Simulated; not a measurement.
Y on the 1x1 (100) surface of rock-salt ZrN (cut with top plane N + Zr), one in a 2x2 cell, energies for each (42.2 Å²). Energies are against an atom of hcp Y, without zero-point or thermal terms; each row is named by its start.

Level of theory: PBE (plane waves to 420 eV, PAW).

Which site binds most strongly?
A. top N
B. top Zr
C. hollow N-N-Zr-Zr

A, top N. Adsorption energies: top N 1.31 eV; hollow N-N-Zr-Zr 2.04 eV; top Zr 3.09 eV.
